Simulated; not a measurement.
Levels about the gap of amorphous Si$_{20}$P$_{2}$O$_{45}$ (67 atoms in a cell of 939 Å³, 2.37 g/cm³; zone centre alone, so wide bands show as single levels with stretches between that a denser mesh fills), at the geometry that PBE relaxed, where it gives -0.4 GPa on a denser mesh. The participation number counts the atoms over which a state spreads; weights are charges in smoothed Voronoi cells. The levels come from a single point, so bond lengths are those of that geometry. Method of the levels: r2SCAN, scalar-relativistic without spin-orbit coupling. Sampling: the zone centre alone; Fermi-Dirac width 0.01 eV; collinear spin, started from moments on atoms (the moments died out). At PBE the levels at the filled edge of the gap are localised (band-tail or defect states), and the nearest spread-out levels lie 5.4 eV apart at the zone centre.

It comes from a melt-quench run on a machine-learned potential (CHGNet), relaxed afterwards by DFT. O atoms were pushed apart under 1.9 Å during the dynamics, to hinder bonds among them. The hot cell started wider than the set density and was brought back towards it in steps. It is the lowest in DFT energy of 2 quenches. It is a model cell: composition and starting density were chosen by hand, and all elements were melted together. No dispersion term was used. Its density ended at the set value, 2.375 g/cm³. The simulated quench (nominally 280 K/ps over its main leg) is rapid and tends to freeze in more defects than a deposited or slowly cooled glass has. One small periodic cell is one sample of the glass; other quenches scatter about these values. The volume was held where the preparation left it, at a PBE pressure of -0.4 GPa (tension). Stress components on the final sampling reach 0.7 GPa.

| E - E(highest filled), eV | filling | spin | participation number | largest on | weight O | weight Si | weight P |
|---|---|---|---|---|---|---|---|
| -0.40 | filled | up | 2.4 | O, 1 neighbours | 0.94 | 0.01 | 0.05 |
| -0.28 | filled | dn | 2.2 | O, 1 neighbours | 0.94 | 0.01 | 0.05 |
| -0.28 | filled | up | 2.2 | O, 1 neighbours | 0.94 | 0.01 | 0.05 |
| -0.14 | filled | dn | 2.1 | O, 1 neighbours | 0.94 | 0.01 | 0.05 |
| -0.14 | filled | up | 2.1 | O, 1 neighbours | 0.94 | 0.01 | 0.05 |
| 0.00 | filled | up | 2.2 | O, 1 neighbours | 0.94 | 0.02 | 0.04 |
| 0.00 | filled | dn | 2.2 | O, 1 neighbours | 0.94 | 0.02 | 0.04 |
| 5.30 | empty | up | 60.6 | O, 2 neighbours | 0.71 | 0.27 | 0.03 |
| 5.30 | empty | dn | 60.6 | O, 2 neighbours | 0.71 | 0.27 | 0.03 |
| 6.98 | empty | up | 38.8 | P, 4 neighbours | 0.59 | 0.31 | 0.09 |
| 6.98 | empty | dn | 38.8 | P, 4 neighbours | 0.59 | 0.31 | 0.09 |
| 7.10 | empty | up | 27.7 | Si, 4 neighbours | 0.60 | 0.37 | 0.03 |
| 7.10 | empty | dn | 27.7 | Si, 4 neighbours | 0.60 | 0.37 | 0.03 |
| 7.32 | empty | up | 46.9 | Si, 4 neighbours | 0.64 | 0.32 | 0.04 |

Most localised among these is the filled level at -0.14 eV, on a O atom, which has 1 neighbours (P 1.47 Å).
